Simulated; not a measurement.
The starting structures come from a database of crystals and need not be the phases stable at ambient conditions.

By LDA and PBEsol, the system below comes out a metal.

Input:

```yaml
crystal:
  lattice:
    - [2.82021, 0.00000, 0.00000]
    - [-1.18017, 5.05501, 0.00000]
    - [0.01293, 0.63679, 2.74250]
  atoms:
    - { symbol: Au, position: [0.66596, 0.27406, 0.32714] }
    - { symbol: Au, position: [0.33404, 0.72594, 0.67286] }
```

Space group of this cell: P-1. The cell is taken as given; by PBEsol its mean pressure is -8.0 GPa.

The current runs along the normal of the first two printed vectors. All runs by the program, plane waves and PAW, without spin-orbit coupling; the base is PBEsol.

```csv
run,mean pressure (GPa),"G/A, both spins (10¹⁵ S/m²)"
base,-8.0,0.81
all lengths scaled by 0.98,-0.5,?
all lengths scaled by 1.02,-13.0,?
lda in place of pbesol,-11.9,0.81
"lengths across the current scaled by 0.98, ions clamped",-3.3,0.82
"lengths across the current scaled by 1.02, ions clamped",-11.4,0.80
"lengths along the current scaled by 0.97, ions clamped",-4.3,0.85
"lengths along the current scaled by 1.03, ions clamped",-10.7,?
```

Question: Some entries are withheld; supply them.

Answer: 
- all lengths scaled by 0.98, G/A, both spins (10¹⁵ S/m²): 0.84
- all lengths scaled by 1.02, G/A, both spins (10¹⁵ S/m²): 0.78
- lengths along the current scaled by 1.03, ions clamped, G/A, both spins (10¹⁵ S/m²): 0.78
